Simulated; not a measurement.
Consider the following.

Host crystal: ceria, with a band gap (PBE, scalar-relativistic without spin-orbit coupling).

End structure of NH2 on the 1x1 (111) surface of ceria (cut with top plane O), one in a 2x2 cell, started at the site 'over O at depth 1.6 Å':

```yaml
crystal:
  lattice:
    - [7.72796, 0.00000, 0.00000]
    - [-3.86398, 6.69261, 0.00000]
    - [0.00000, 0.00000, 27.00000]
  atoms:
    - { symbol: O, position: [0.00000, 0.00000, 0.35567] }
    - { symbol: O, position: [0.00000, 0.50000, 0.35567] }
    - { symbol: O, position: [0.50000, 0.00000, 0.35567] }
    - { symbol: O, position: [0.50000, 0.50000, 0.35567] }
    - { symbol: Ce, position: [0.16667, 0.33333, 0.38406] }
    - { symbol: Ce, position: [0.16667, 0.83333, 0.38406] }
    - { symbol: Ce, position: [0.66667, 0.33333, 0.38406] }
    - { symbol: Ce, position: [0.66667, 0.83333, 0.38406] }
    - { symbol: O, position: [0.33333, 0.16667, 0.41342] }
    - { symbol: O, position: [0.33333, 0.66667, 0.41342] }
    - { symbol: O, position: [0.83333, 0.16667, 0.41342] }
    - { symbol: O, position: [0.83333, 0.66667, 0.41342] }
    - { symbol: O, position: [0.16667, 0.33333, 0.47031] }
    - { symbol: O, position: [0.16667, 0.83333, 0.47031] }
    - { symbol: O, position: [0.66667, 0.33333, 0.47031] }
    - { symbol: O, position: [0.66667, 0.83333, 0.47031] }
    - { symbol: Ce, position: [0.33319, 0.16639, 0.50004] }
    - { symbol: Ce, position: [0.33366, 0.66696, 0.50005] }
    - { symbol: Ce, position: [0.83321, 0.16642, 0.49982] }
    - { symbol: Ce, position: [0.83330, 0.66696, 0.50005] }
    - { symbol: O, position: [0.00157, 0.00122, 0.52960] }
    - { symbol: O, position: [0.99991, 0.49982, 0.52959] }
    - { symbol: O, position: [0.49965, 0.00122, 0.52960] }
    - { symbol: O, position: [0.49890, 0.49781, 0.52996] }
    - { symbol: O, position: [0.33196, 0.16392, 0.58756] }
    - { symbol: O, position: [0.33841, 0.67028, 0.58620] }
    - { symbol: O, position: [0.83091, 0.16182, 0.58616] }
    - { symbol: O, position: [0.83187, 0.67028, 0.58620] }
    - { symbol: Ce, position: [0.00009, 0.00131, 0.61614] }
    - { symbol: Ce, position: [0.99883, 0.49765, 0.61540] }
    - { symbol: Ce, position: [0.50122, 0.00131, 0.61614] }
    - { symbol: Ce, position: [0.50004, 0.50008, 0.61614] }
    - { symbol: O, position: [0.16368, 0.33644, 0.64276] }
    - { symbol: O, position: [0.16038, 0.82077, 0.64451] }
    - { symbol: O, position: [0.67276, 0.33644, 0.64276] }
    - { symbol: O, position: [0.66756, 0.83511, 0.64582] }
    - { symbol: N, position: [0.27859, 0.05718, 0.71525] }
    - { symbol: H, position: [0.34371, 0.98108, 0.73080] }
    - { symbol: H, position: [0.13737, 0.98108, 0.73080] }
```

Model: 39-atom slab, 7.8 Å thick at the start under the adsorbate (thin: gaps and levels are the slab's own), 3x3x1 mesh, Fermi-Dirac 0.01 eV, dipole correction, single point; on the structure that PBE left under its start's symmetry; spin-polarised, ending with about 1.0 μB a cell; orders that need a larger cell were not tried, no spin-orbit, no U, no dispersion correction. The program's check for a lower electronic state was not made. It is one chosen start, not shown to be the lowest state of the adsorbate.

A negative adsorption energy means that the adsorbate is more stable on the surface than in its reference.

Q: Predict the highest filled level below the top vacuum level from r2SCAN, at the PBE geometry and the start's symmetry.

A: 5.90 eV

Q: What gap of the slab on its k-mesh does r2SCAN, at the PBE geometry and the start's symmetry give?

A: 1.93 eV

Q: What is the computed adsorption energy against NH3(g) − ½ H2(g) at the same level (r2SCAN, at the PBE geometry and the start's symmetry)?

A: 2.29 eV

Q: Predict the change of the step from the bottom to the top vacuum level, against the clean slab from r2SCAN, at the PBE geometry and the start's symmetry.

A: -0.53 eV
